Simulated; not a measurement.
Input for (SrTiO3)4/(SrZrO3)4 cubic perovskite (001) superlattice on SrTiO3 +3.0% (SrZrO3 held in this type, which need not be the stable form; untilted and non-polar, as the cell's symmetry holds it, where a distortion can lie lower):

Input:
```yaml
crystal:
  lattice:
    - [4.054568662, 0.0, 0.0]
    - [0.0, 4.054568662, 0.0]
    - [0.0, 0.0, 32.393068236]
  atoms:
    - { symbol: Sr, position: [0.0, 0.0, 0.0] }
    - { symbol: O, position: [0.5, 0.5, 0.0] }
    - { symbol: Ti, position: [0.5, 0.5, 0.0594851] }
    - { symbol: O, position: [0.5, 0.0, 0.0594851] }
    - { symbol: O, position: [0.0, 0.5, 0.0594851] }
    - { symbol: Sr, position: [0.0, 0.0, 0.1189702] }
    - { symbol: O, position: [0.5, 0.5, 0.1189702] }
    - { symbol: Ti, position: [0.5, 0.5, 0.1784552] }
    - { symbol: O, position: [0.5, 0.0, 0.1784552] }
    - { symbol: O, position: [0.0, 0.5, 0.1784552] }
    - { symbol: Sr, position: [0.0, 0.0, 0.2379403] }
    - { symbol: O, position: [0.5, 0.5, 0.2379403] }
    - { symbol: Ti, position: [0.5, 0.5, 0.2974254] }
    - { symbol: O, position: [0.5, 0.0, 0.2974254] }
    - { symbol: O, position: [0.0, 0.5, 0.2974254] }
    - { symbol: Sr, position: [0.0, 0.0, 0.3569105] }
    - { symbol: O, position: [0.5, 0.5, 0.3569105] }
    - { symbol: Ti, position: [0.5, 0.5, 0.4163956] }
    - { symbol: O, position: [0.5, 0.0, 0.4163956] }
    - { symbol: O, position: [0.0, 0.5, 0.4163956] }
    - { symbol: Sr, position: [0.0, 0.0, 0.4758806] }
    - { symbol: O, position: [0.5, 0.5, 0.4758806] }
    - { symbol: Zr, position: [0.5, 0.5, 0.5413956] }
    - { symbol: O, position: [0.5, 0.0, 0.5413956] }
    - { symbol: O, position: [0.0, 0.5, 0.5413956] }
    - { symbol: Sr, position: [0.0, 0.0, 0.6069105] }
    - { symbol: O, position: [0.5, 0.5, 0.6069105] }
    - { symbol: Zr, position: [0.5, 0.5, 0.6724254] }
    - { symbol: O, position: [0.5, 0.0, 0.6724254] }
    - { symbol: O, position: [0.0, 0.5, 0.6724254] }
    - { symbol: Sr, position: [0.0, 0.0, 0.7379403] }
    - { symbol: O, position: [0.5, 0.5, 0.7379403] }
    - { symbol: Zr, position: [0.5, 0.5, 0.8034552] }
    - { symbol: O, position: [0.5, 0.0, 0.8034552] }
    - { symbol: O, position: [0.0, 0.5, 0.8034552] }
    - { symbol: Sr, position: [0.0, 0.0, 0.8689702] }
    - { symbol: O, position: [0.5, 0.5, 0.8689702] }
    - { symbol: Zr, position: [0.5, 0.5, 0.9344851] }
    - { symbol: O, position: [0.5, 0.0, 0.9344851] }
    - { symbol: O, position: [0.0, 0.5, 0.9344851] }
basis:
  ecutwfc: 420
  ecutrho_ratio: 4
  xc_grid: 2
kpoints:
  mp_grid: { grid: [6, 6, 1] }
hamiltonian:
  xc: pbe
  dispersion: none
  pseudopotentials: { kind: paw }
scf:
  n_extra_bands: 22
  occupations: { method: fermi_dirac, width: 0.01 }
output:
  forces: true
  stress: true
  eigenstates:
    kpoints:
      - [0, 0, 0]
      - [0, 0, 0.5]
      - [0.5, 0.5, 0]
      - [0.5, 0, 0]
      - [0, 0.5, 0]
    e_range: [-4.0, 6.0]
    localisation: true
relax:
  f_tol: 0.02
  max_steps: 60
  cell: { fix: [a, b, angles], stress_tol: 0.08 }
```

Computed with PBE (plane waves to 420 eV, PAW). Scalar-relativistic, without spin–orbit coupling; the runs are not spin-polarised. Its k-point mesh 6×6×1, Fermi–Dirac width 0.01 eV.

Problem. Write the closing report of this run, without the band table and long remarks, to eight decimals at most.

Solution. 
```
SCF converged after 6 iterations
Free energy (F): -68773.649185 eV
Harris-Foulkes:  -68773.649185 eV  (|F-HF|=3.78e-10)
Internal energy: -68773.649185 eV  (E = F + TS)
E sigma→0 (E₀):  -68773.649185 eV
Fermi energy:    10.187956 eV
--- Per-component energies (eV) ---
  E_band       = -1596.463324
  E_kinetic    = 8617.760642
  E_local      = -20558.968286  (includes V_loc(G=0)·N_el)
  E_nonlocal   = 3073.404463
  E_hartree    = 7139.058071
  E_xc         = -4225.240700
  E_vxc        = -4848.404334  (∫ρ·V_xc dr)
  E_paw        = -41338.027475  (= ΣΔE_a)
  E_vpaw       = -2158.431576  (= ΣTr[D̂ρ^β])
  E_aug_tail   = 0.059409  (compensation charges beyond the density's cutoff)
  E_ewald      = -21481.695308
  E_smearing   = 0.000000  (= −TS)
  E_closure    = 0.000000  (closes the sum)
  Σ components = -68773.649185   (vs F -68773.649185, Δ=0.00e0)
--- Forces (eV/Å), atoms counted from 1 ---
  atom   1  Sr    0.00000000     0.00000000    -0.00052796
  atom   2  O      0.00000000     0.00000000     0.01024736
  atom   3  Ti     0.00000000    0.00000000    -0.01441466
  atom   4  O      0.00000000     0.00000000    -0.00837488
  atom   5  O      0.00000000     0.00000000    -0.00837488
  atom   6  Sr     0.00000000     0.00000000     0.00030409
  atom   7  O      0.00000000     0.00000000     0.01025135
  atom   8  Ti     0.00000000     0.00000000    -0.00386331
  atom   9  O      0.00000000     0.00000000    -0.00396654
  atom  10  O      0.00000000     0.00000000    -0.00396654
  atom  11  Sr    0.00000000     0.00000000     0.00000000
  atom  12  O      0.00000000    0.00000000     0.00000000
  atom  13  Ti     0.00000000     0.00000000     0.00386331
  atom  14  O      0.00000000     0.00000000     0.00396654
  atom  15  O      0.00000000     0.00000000     0.00396654
  atom  16  Sr     0.00000000     0.00000000    -0.00030409
  atom  17  O      0.00000000     0.00000000    -0.01025135
  atom  18  Ti     0.00000000     0.00000000     0.01441466
  atom  19  O      0.00000000     0.00000000     0.00837488
  atom  20  O      0.00000000     0.00000000     0.00837488
  atom  21  Sr    0.00000000     0.00000000     0.00052796
  atom  22  O      0.00000000     0.00000000    -0.01024736
  atom  23  Zr     0.00000000     0.00000000    -0.00459086
  atom  24  O      0.00000000     0.00000000    -0.00395321
  atom  25  O      0.00000000     0.00000000    -0.00395321
  atom  26  Sr     0.00000000     0.00000000     0.00458129
  atom  27  O      0.00000000     0.00000000     0.01031771
  atom  28  Zr     0.00000000     0.00000000     0.00044797
  atom  29  O      0.00000000     0.00000000    -0.00128532
  atom  30  O      0.00000000     0.00000000    -0.00128532
  atom  31  Sr    0.00000000    0.00000000     0.00000000
  atom  32  O      0.00000000     0.00000000     0.00000000
  atom  33  Zr     0.00000000     0.00000000    -0.00044797
  atom  34  O      0.00000000     0.00000000     0.00128532
  atom  35  O      0.00000000     0.00000000     0.00128532
  atom  36  Sr     0.00000000     0.00000000    -0.00458129
  atom  37  O      0.00000000     0.00000000    -0.01031771
  atom  38  Zr     0.00000000     0.00000000     0.00459086
  atom  39  O      0.00000000     0.00000000     0.00395321
  atom  40  O      0.00000000     0.00000000     0.00395321
  max |Σ_I F_I| component: 2.60e-18 eV/Å
--- Stress (GPa, compression-positive) ---
        1.771790       0.000000       0.000000
        0.000000       1.771790       0.000000
        0.000000       0.000000      -0.020844
  P = ⅓ Tr σ = 1.1742 GPa (11.742 kbar)
--- Relaxed structure (4 steps of the walk, 3 accepted, 1 SCFs on fresh bases) ---
  F+E_penalty+E_count = -68773.64918491 eV   max|allowed force component| = 1.441e-2 eV/Å   (the final SCF, on the basis selected at the relaxed cell)
  cell:  # Å, volume = 532.9122 Å³
    - [4.05456866, 0.0, 0.0]
    - [0.0, 4.05456866, 0.0]
    - [0.0, 0.0, 32.41651573]
  atoms:
    - { symbol: Sr, position: [0.0, 0.0, 0.00066475] }
    - { symbol: O, position: [0.50000000, 0.50000000, -0.00065120] }
    - { symbol: Ti, position: [0.50000000, 0.50000000, 0.05850368] }
    - { symbol: O, position: [0.50000000, 0.0, 0.05871728] }
    - { symbol: O, position: [0.0, 0.50000000, 0.05871728] }
    - { symbol: Sr, position: [0.0, 0.0, 0.11905358] }
    - { symbol: O, position: [0.50000000, 0.50000000, 0.11859994] }
    - { symbol: Ti, position: [0.50000000, 0.50000000, 0.17820389] }
    - { symbol: O, position: [0.50000000, 0.0, 0.17826621] }
    - { symbol: O, position: [0.0, 0.50000000, 0.17826621] }
    - { symbol: Sr, position: [0.0, 0.0, 0.23794032] }
    - { symbol: O, position: [0.50000000, 0.50000000, 0.23794032] }
    - { symbol: Ti, position: [0.50000000, 0.50000000, 0.29767676] }
    - { symbol: O, position: [0.50000000, 0.0, 0.29761444] }
    - { symbol: O, position: [0.0, 0.50000000, 0.29761444] }
    - { symbol: Sr, position: [0.0, 0.0, 0.35682707] }
    - { symbol: O, position: [0.50000000, 0.50000000, 0.35728071] }
    - { symbol: Ti, position: [0.50000000, 0.50000000, 0.41737697] }
    - { symbol: O, position: [0.50000000, 0.0, 0.41716337] }
    - { symbol: O, position: [0.0, 0.50000000, 0.41716337] }
    - { symbol: Sr, position: [0.0, 0.0, 0.47521590] }
    - { symbol: O, position: [0.50000000, 0.50000000, 0.47653185] }
    - { symbol: Zr, position: [0.50000000, 0.50000000, 0.54243499] }
    - { symbol: O, position: [0.50000000, 0.0, 0.54233013] }
    - { symbol: O, position: [0.0, 0.50000000, 0.54233013] }
    - { symbol: Sr, position: [0.0, 0.0, 0.60694761] }
    - { symbol: O, position: [0.50000000, 0.50000000, 0.60730945] }
    - { symbol: Zr, position: [0.50000000, 0.50000000, 0.67268937] }
    - { symbol: O, position: [0.50000000, 0.0, 0.67265831] }
    - { symbol: O, position: [0.0, 0.50000000, 0.67265831] }
    - { symbol: Sr, position: [0.0, 0.0, 0.73794032] }
    - { symbol: O, position: [0.50000000, 0.50000000, 0.73794032] }
    - { symbol: Zr, position: [0.50000000, 0.50000000, 0.80319128] }
    - { symbol: O, position: [0.50000000, 0.0, 0.80322234] }
    - { symbol: O, position: [0.0, 0.50000000, 0.80322234] }
    - { symbol: Sr, position: [0.0, 0.0, 0.86893304] }
    - { symbol: O, position: [0.50000000, 0.50000000, 0.86857120] }
    - { symbol: Zr, position: [0.50000000, 0.50000000, 0.93344566] }
    - { symbol: O, position: [0.50000000, 0.0, 0.93355052] }
    - { symbol: O, position: [0.0, 0.50000000, 0.93355052] }
```

Cost: around 7 core-minutes (rough).
